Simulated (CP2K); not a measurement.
A zone-centre phonon calculation of Sb (Pm-3m, 1 atom in the cell) with CP2K.

Method: LDA (Pade form), GPW, DZVP-MOLOPT-SR-GTH basis, GTH-PADE potentials (GTH_POTENTIALS) (CP2K).

```yaml
crystal:
  lattice:
    - [3.15148, 0.00000, 0.00000]
    - [0.00000, 3.15148, 0.00000]
    - [0.00000, 0.00000, 3.15148]
  atoms:
    - { symbol: Sb, position: [0.00000, 0.00000, 0.00000] }
```

Reference input (self-consistent single point, DFT PBEsol, GPW, DZVP-MOLOPT-SR-GTH basis, GTH-PBE potentials (GTH_POTENTIALS)): CUTOFF = 400 Ry; REL_CUTOFF = 60 Ry; SMEAR/METHOD = GAUSSIAN; SIGMA = 0.272 eV; KPOINTS/SCHEME = MONKHORST-PACK 14 14 14; GAMMA_CENTERED = T; XC_FUNCTIONAL = PBE:PBESOL; Sb/BASIS_SET = DZVP-MOLOPT-SR-GTH; Sb/POTENTIAL = GTH-PBE-q5; METHOD = GPW; EPS_DEFAULT = 1e-11; NGRIDS = 4. This run's input differs from it in these lines:

```diff
@@ -2,3 +2,3 @@
   PROJECT bulk
-  RUN_TYPE ENERGY_FORCE
+  RUN_TYPE VIBRATIONAL_ANALYSIS
   PRINT_LEVEL MEDIUM
@@ -7,3 +7,2 @@
   METHOD Quickstep
-  STRESS_TENSOR ANALYTICAL
   &DFT
@@ -14,2 +13,3 @@
       EPS_DEFAULT 1E-11
+      EXTRAPOLATION USE_GUESS
     &END QS
@@ -22,3 +22,3 @@
       SCF_GUESS ATOMIC
-      EPS_SCF 1E-7
+      EPS_SCF 1E-8
       MAX_SCF 100
@@ -43,6 +43,3 @@
     &XC
-      &XC_FUNCTIONAL
-        &PBE
-          PARAMETRIZATION PBESOL
-        &END PBE
+      &XC_FUNCTIONAL PADE
       &END XC_FUNCTIONAL
@@ -50,12 +47,2 @@
     &PRINT
-      &MO
-        EIGENVALUES T
-        OCCUPATION_NUMBERS T
-        NDIGITS 8
-        FILENAME mo
-        &EACH
-          QS_SCF 0
-        &END EACH
-        ADD_LAST NUMERIC
-      &END MO
       &MULLIKEN ON
@@ -77,3 +64,3 @@
       BASIS_SET DZVP-MOLOPT-SR-GTH
-      POTENTIAL GTH-PBE-q5
+      POTENTIAL GTH-PADE-q5
     &END KIND
@@ -83,6 +70,13 @@
     &END FORCES
-    &STRESS_TENSOR ON
-    &END STRESS_TENSOR
   &END PRINT
 &END FORCE_EVAL
+&VIBRATIONAL_ANALYSIS
+  DX 0.01
+  FULLY_PERIODIC T
+  NPROC_REP 1
+  &PRINT
+    &PROGRAM_RUN_INFO ON
+    &END PROGRAM_RUN_INFO
+  &END PRINT
+&END VIBRATIONAL_ANALYSIS
```

Log, with long lists cut:

```
 GLOBAL| Method name                                                        CP2K
 GLOBAL| Project name                                                       bulk
 GLOBAL| Run type                                           VIBRATIONAL_ANALYSIS

 CELL| Volume [angstrom^3]:                                            31.300011
   [... lines left out ...]
 VIB|                                     Total energy:          -5.602459484176
 VIB|    ATOM                            X                Y                Z
 VIB|      Sb                     -0.000000014     -0.000000000     -0.000000000
 VIB| REPLICA Nr.    1- Energy and Forces for particle:    1  coordinate: Y - DY
 VIB|                                     Total energy:          -5.602459484176
 VIB|    ATOM                            X                Y                Z
 VIB|      Sb                     -0.000000000     -0.000000014     -0.000000000
 VIB| REPLICA Nr.    1- Energy and Forces for particle:    1  coordinate: Z - DZ
 VIB|                                     Total energy:          -5.602459484176
 VIB|    ATOM                            X                Y                Z
 VIB|      Sb                     -0.000000000     -0.000000000     -0.000000014
 VIB|
  Minimum Structure - Energy and Forces:
 VIB|                                     Total energy:          -5.602459484110
 VIB|    ATOM                            X                Y                Z
 VIB|      Sb                     -0.000000000     -0.000000000     -0.000000000

 VIB| Hessian (before multiplying by 1E6/(sqrt(mass_i)*sqrt(mass_j)))

                   1             2             3
     1 Sb  -1.367096E-06 -5.829248E-15 -4.195181E-15
     2 Sb  -6.261323E-15 -1.367096E-06 -4.587511E-15
     3 Sb  -3.287914E-14 -1.410498E-13 -1.367096E-06

 VIB| Hessian in cartesian coordinates (mass weighted)

                   1             2             3
     1 Sb  -6.159340E-06 -2.626321E-14 -1.890105E-14
     2 Sb  -2.820989E-14 -6.159341E-06 -2.066866E-14
     3 Sb  -1.481343E-13 -6.354885E-13 -6.159340E-06

 VIB| Cartesian Low frequencies ---
 VIB| -6.1593408E-06 -6.1593403E-06 -6.1593403E-06

 VIB| Eigenvectors before removal of rotations and translations

                   1             2             3
     1 Sb   5.331746E-02  8.860397E-01 -4.605333E-01
     2 Sb   9.977483E-01 -6.606158E-02 -1.158609E-02
     3 Sb   4.068930E-02  4.588786E-01  8.875668E-01
 VIB| No further vibrational info. Detected a single atom
```

With one atom in the cell, the only zone-centre modes are the three acoustic ones, whose frequencies are zero by translation. The small negative values in the log are numerical residue, not an instability, and no further frequencies are printed.

The starting cell comes from a database of computed structures (which also holds hypothetical and non-ambient phases and stackings), without a prior relaxation at this level. Its lattice was rescaled by a random factor within 2.5 % of one. Values carry the incompleteness of an atom-centred basis.

Cost on one core of a shared machine: roughly 3 min.
